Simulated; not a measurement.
# Band gap of MgInGaO4 (model structure, started from the InGaZnO4 type, R3m, No. 160, 7 atoms in the cell) at several levels of theory

No measured value is used here.

```json
[
 {"level (code)": "LDA", "value (eV)": "2.06"},
 {"level (code)": "PBEsol+SOC", "value (eV)": "2.07 (indirect)"},
 {"level (code)": "r²SCAN+SOC", "value (eV)": "2.73 (indirect)"},
 {"level (code)": "dielectric-dependent PBEsol hybrid", "value (eV)": "4.27"},
 {"level (code)": "HSE06+SOC", "value (eV)": "3.71 (indirect)"},
 {"level (code)": "PBE0", "value (eV)": "4.42"},
 {"level (code)": "r²SCAN0", "value (eV)": "4.80"}
]
```

Computed values are for a static lattice. Spin–orbit coupling is included only where a level's name says +SOC; with heavier elements it mostly lowers gaps and can invert bands.  The dielectric-dependent PBEsol hybrid took an exact-exchange fraction of 0.245 (1/ε∞ as computed). Values are at the PBEsol cell. Cutoffs and k meshes differ between the levels. The program's density-functional and Hartree–Fock values are scalar-relativistic unless marked +SOC, with PAW data made under PBE.

A model structure was made by putting elements into a prototype or built by hand; it is no filed structure, need not be a known phase, and can be a saddle point held by its symmetry.

The program is an electronic-structure code.
